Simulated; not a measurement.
Input for Mg-slab alone, frozen as in the stack:

Input:
```yaml
crystal:
  lattice:
    - [3.28228097, 0.0, 0.0]
    - [-1.641140485, 2.842538702, 0.0]
    - [0.0, 0.0, 31.92]
  atoms:
    - { symbol: Mg, position: [0.0, 0.0, 0.47441507] }
    - { symbol: Mg, position: [0.666666667, 0.333333333, 0.553448189] }
    - { symbol: Mg, position: [0.0, 0.0, 0.632323378] }
    - { symbol: Mg, position: [0.666666667, 0.333333333, 0.712864607] }
  symmetry: { detect: true }
basis:
  ecutwfc: 420
  ecutrho_ratio: 4
  xc_grid: 2
kpoints:
  mp_grid: { grid: [15, 15, 1] }
hamiltonian:
  xc: pbe
  dispersion: none
  pseudopotentials: { kind: paw }
scf:
  n_extra_bands: 14
  occupations: { method: fermi_dirac, width: 0.05 }
output:
  forces: true
  eigenvalues: true
efield:
  axis: 3
  dipole_correction: true
```

All values below come from PBE (plane waves to 420 eV, PAW). No spin–orbit coupling. Its k-point mesh 15×15×1, Fermi–Dirac width 0.05 eV. A dipole correction is on.

Problem. What does the end of the output print (band table and long remarks left out, numbers rounded to eight decimals)?

Solution. 
```
SCF converged after 6 iterations
Free energy (F): -7694.522779 eV
Harris-Foulkes:  -7694.522779 eV  (|F-HF|=1.65e-9)
Internal energy: -7694.510624 eV  (E = F + TS)
E sigma→0 (E₀):  -7694.516702 eV
Entropy (-TS):   -0.012154 eV (-3.039 meV/atom)
Fermi energy:    -0.813580 eV
Dipole field:    D = 0.000113 V/Å  (p = 0.000185 e·Å, saw-weighted, corrected)
Work function:   Φ+ = 3.7796 eV   Φ− = 3.7832 eV
Levels:          The Fermi level and band energies are counted from a zero that moves with the ramp; work functions are not
--- Per-component energies (eV) ---
  E_band       = -1690.500709
  E_kinetic    = 296.959666
  E_local      = -45835.196112  (includes V_loc(G=0)·N_el)
  E_nonlocal   = 383.131939
  E_hartree    = 21861.803026
  E_xc         = -111.753671
  E_vxc        = -144.073482  (∫ρ·V_xc dr)
  E_paw        = -1170.928810  (= ΣΔE_a)
  E_vpaw       = -114.903863  (= ΣTr[D̂ρ^β])
  E_aug_tail   = -0.000011  (compensation charges beyond the density's cutoff)
  E_efield     = 0.000000  (sawtooth field / dipole correction)
  E_vefield    = 0.000054  (∫n·V_field dr)
  E_ewald      = 16881.473348
  E_smearing   = -0.012154  (= −TS)
  E_closure    = 0.000000  (closes the sum)
  Σ components = -7694.522779   (vs F -7694.522779, Δ=0.00e0)
--- Forces (eV/Å), atoms counted from 1 ---
  atom   1  Mg    0.00000000    0.00000000    -0.11696258
  atom   2  Mg     0.00000000     0.00000000     0.03537389
  atom   3  Mg     0.00000000    0.00000000     0.02714821
  atom   4  Mg     0.00000000     0.00000000     0.05444274
  max |Σ_I F_I| component: 2.26e-6 eV/Å
```

Cost: about 9 core-seconds (a rough figure).
